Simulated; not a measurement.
H on the 1x1 (110) surface of bcc W, one in a 3x3 cell, energies for each (64.5 Å²). Energies are against ½ H2(g), without zero-point or thermal terms; each row is named by its start.

Method: PBE (plane waves to 420 eV, PAW).

**Question.** Which site binds most strongly?
A) top W
B) hollow W-W-W
C) bridge W-W (span 3.2 Å)
D) bridge W-W (span 2.8 Å)

**Answer.** B, hollow W-W-W. Adsorption energies: hollow W-W-W -0.76 eV; bridge W-W (span 2.8 Å) -0.70 eV; bridge W-W (span 3.2 Å) -0.53 eV; top W -0.06 eV.
